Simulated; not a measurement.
Take GaS in the beta-GaS type structure (space group P6_3/mmc, No. 194; a = 3.5793 Å, c = 15.5652 Å; layered, stacked along the Cartesian z axis) as the base. Axes: x lies along a and z along c of the hexagonal cell.

It is then changed as follows: the symmetric strain tensor [0.0151 -0.0047 -0.0015; -0.0047 0.0238 0.0023; -0.0015 0.0023 -0.0029]; the atoms relax in the strained cell.

Computed with r2SCAN+rVV10 (PAW, scalar-relativistic without spin-orbit coupling).

**Question.** Give the band edges at the high-symmetry points of the new zone, measured from its valence-band maximum.

**Answer.** 
| point | valence edge (eV) | conduction edge (eV) |
|---|---|---|
| Γ | 0.00 | 1.79 |
| X | -0.65 | 2.13 |
| Y | -1.74 | 1.81 |
| Z | -1.73 | 1.78 |
| R₂ | -1.94 | 1.89 |
| T₂ | -1.71 | 1.69 |
| U₂ | -1.96 | 1.97 |
| V₂ | -1.97 | 1.99 |

The gap is 1.69 eV, indirect, Γ → T₂.

No phonon test of stability was made. Labels are those of the standard path for the cell's own space group.
